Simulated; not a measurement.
The reference is MoSi2 (space group P6_222, No. 180; a = 4.613 Å, c = 6.609 Å; a cell from a computed database, its experimental status unchecked). Axes: x lies along a and z along c of the hexagonal cell.

Computed with PBE (plane waves to 420 eV, PAW, no spin-orbit coupling), earlier PAW set.

Strains are applied to the cell and any free atomic positions relax; under biaxial strain the out-of-plane vector relaxes too.

One change was made to it. Results:

The band gap changes from 0.06 eV to zero; the pressure (mean of the normal stresses, compression positive) goes from zero to 2.0 GPa.

Problem. Which of these changes matches the shifts?
(A) biaxial strain −2.29 %, plane normal [001], relaxed out of plane
(B) tensor shear ε_yz = −1.36 %
(C) biaxial strain −4.86 %, plane normal [001], relaxed out of plane
(D) uniaxial strain ε_zz = −0.89 %

Solution. D, uniaxial strain ε_zz = −0.89 %. For comparison, the pressure in the other runs: biaxial strain −2.29 %, plane normal [001], relaxed out of plane gives 7.04 GPa; biaxial strain −4.86 %, plane normal [001], relaxed out of plane gives 17.39 GPa; tensor shear ε_yz = −1.36 % gives 0.1 GPa.

Whether these cells are dynamically stable was not tested. All final runs are without spin polarisation. Gaps under 0.05 eV, about the width of the smearing, are given as zero. A zero or small gap of MoSi2 can be the functional's error rather than a property of the material.

The program is an electronic-structure code.
